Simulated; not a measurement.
The parent structure is Mg2Si (space group Fm-3m, No. 225; a = 6.364 Å).

(Cell as relaxed with PBE.)

Levels (PAW, earlier PAW set): PBE (420 eV, without spin-orbit coupling); r2SCAN (500 eV, scalar-relativistic without spin-orbit coupling).

Each level relaxes its own structure.

```json
[
 {"base": "volume per atom", "PBE": "21.48 Å³", "r2SCAN": "21.23 Å³"},
 {"base": "lattice parameter a", "PBE": "6.364 Å", "r2SCAN": "6.340 Å"},
 {"base": "band gap", "PBE": "0.22 eV", "r2SCAN": "0.45 eV"}
]
```

Perturbation: cell and atoms relaxed at a pressure of 4.5 GPa.

| quantity | PBE | r2SCAN |
|---|---|---|
| gap character | indirect, Γ → X | indirect, Γ → X |
| shift of the gap caused by the change | -0.09 eV | -0.08 eV |
| volume per atom | 19.99 Å³ | 19.84 Å³ |
| smallest direct gap | 2.15 eV | 2.50 eV |
| band gap | 0.13 eV | 0.37 eV |

PBE's volume per atom lies 0.144 Å³ above r2SCAN's (0.7 %); PBE's smallest direct gap lies 0.343 eV below r2SCAN's; PBE's band gap lies 0.24 eV below r2SCAN's; the two agree on the gap character. Neither level is exact; r2SCAN is the comparison here, not a measurement.

Load acts through the strain it causes; cell and atoms are relaxed under it. Whether these cells are dynamically stable was not tested. The zero or small gap of Mg2Si can change with the level of theory.
